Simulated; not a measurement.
## TeO2: pressure series

Base system: TeO2 (space group P2_12_12_1, No. 19; a = 4.835 Å, b = 4.840 Å, c = 7.469 Å).

Cell and atoms are relaxed at each pressure.

Calculations: PBEsol, scalar-relativistic without spin-orbit coupling, earlier PAW set.

```tsv
change	smallest direct gap	band gap	density
base	3.00 eV	2.97 eV	6.07 g/cm³
pressure 0.9 GPa	3.02 eV	2.98 eV	6.19 g/cm³
pressure 2.1 GPa	3.04 eV	3.00 eV	6.33 g/cm³
pressure 30 GPa	2.91 eV	2.26 eV	8.31 g/cm³
```

From pressure 30 GPa on, the axis ratios lie over 15 % from the base's, so the cell there is far from its starting form. With Te present, leaving out spin-orbit coupling can change the band edges. Load acts through the strain it causes; cell and atoms are relaxed under it. Whether these cells are dynamically stable was not tested. No other phases were tried under pressure. Along this pressure series the structure jumps between pressure 4.5 GPa and pressure 9 GPa; cells beyond that are another form of it.
